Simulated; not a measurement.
We consider cubic perovskite PbTiO₃ (cubic high-temperature phase), described by PBE (PAW).

Settings: plane-wave cutoff 520 eV, 8×8×8 k mesh, Fermi–Dirac smearing 0.01 eV, no spin polarisation, scalar-relativistic PAW data made under PBE.

The volume scan:

```json
[
 {"V (Å³/atom)": "11.732", "E − E_lowest (meV/atom)": "27.15", "P (GPa)": "12.29"},
 {"V (Å³/atom)": "11.982", "E − E_lowest (meV/atom)": "11.61", "P (GPa)": "7.74"},
 {"V (Å³/atom)": "12.232", "E − E_lowest (meV/atom)": "2.80", "P (GPa)": "3.66"},
 {"V (Å³/atom)": "12.481", "E − E_lowest (meV/atom)": "0.00", "P (GPa)": "0.00"},
 {"V (Å³/atom)": "12.731", "E − E_lowest (meV/atom)": "2.60", "P (GPa)": "-3.28"},
 {"V (Å³/atom)": "12.981", "E − E_lowest (meV/atom)": "10.03", "P (GPa)": "-6.21"},
 {"V (Å³/atom)": "13.230", "E − E_lowest (meV/atom)": "21.80", "P (GPa)": "-8.85"}
]
```

Question: Estimate the bulk modulus from the pressures at 12.232 and 12.731 Å³/atom, and compare it with a fit to all energies.

Answer: B = −V dP/dV. Between V = 12.232 and 12.731 Å³/atom, dP/dV = (-3.28 − (3.66))/(12.731 − 12.232) = -13.9 GPa per Å³/atom; at the midpoint 12.482 Å³/atom this gives B ≈ 174 GPa. The third-order Birch–Murnaghan fit gives V0 = 12.481 Å³/atom, B0 = 173 GPa, B′ = 4.5, which lies within 1 % of that estimate.

Measured, for comparison: equilibrium volume per atom 12.14 Å³/atom (0 K, cubic phase extrapolated to 0 K; as tabulated in Bilc et al. (2008), arXiv:0805.0753). Computed less measured: equilibrium volume per atom +2.8 %.

Note: the relaxation could not lower the start's symmetry, so the cell can be a saddle point above a distorted one.

Spin–orbit coupling is not included; it can shift volumes and moduli of such heavy elements.

Computed values are for the static lattice.
